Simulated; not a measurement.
CdS (model structure, started from the h-BN type, P6₃/mmc, No. 194, 4 atoms in the cell)

Method: PBEsol (plane waves, PAW).

Settings: plane-wave cutoff 500 eV, 12×12×4 k mesh (along the axes of the cell as run), Fermi–Dirac smearing 0.05 eV, scalar-relativistic PAW data made under PBE.

Cell (relaxed at this level):

```cif
data_Cd2S2
_chemical_formula_sum 'Cd2 S2'
_space_group_name_H-M_alt 'P63/mmc'
_space_group_IT_number 194
_space_group_name_Hall '-P 6c 2c'
_cell_length_a 4.37186
_cell_length_b 4.37186
_cell_length_c 5.67792
_cell_angle_alpha 90.000
_cell_angle_beta 90.000
_cell_angle_gamma 120.000
loop_
_atom_site_label
_atom_site_type_symbol
_atom_site_symmetry_multiplicity
_atom_site_Wyckoff_symbol
_atom_site_fract_x
_atom_site_fract_y
_atom_site_fract_z
_atom_site_occupancy
Cd1 Cd 2 c 0.33333 0.66667 0.25000 1
S1 S 2 d 0.66667 0.33333 0.25000 1
```

```yaml
band_gap: 0.88 eV (on the SCF k mesh)
```

Note: the relaxation could raise the start's symmetry but not lower it, so the cell can be a saddle point. The layers have closed up in the relaxation: each atom has three near neighbours in its plane and two somewhat farther ones above and below, so this is a five-coordinate network (as in hexagonal MgO) and no longer a weakly bound layered crystal.

Spin–orbit coupling is not included.

It cost very roughly 5 core-minutes of CPU time.

A model structure was made by putting elements into a prototype or built by hand; it is no filed structure, need not be a known phase, and can be a saddle point held by its symmetry.
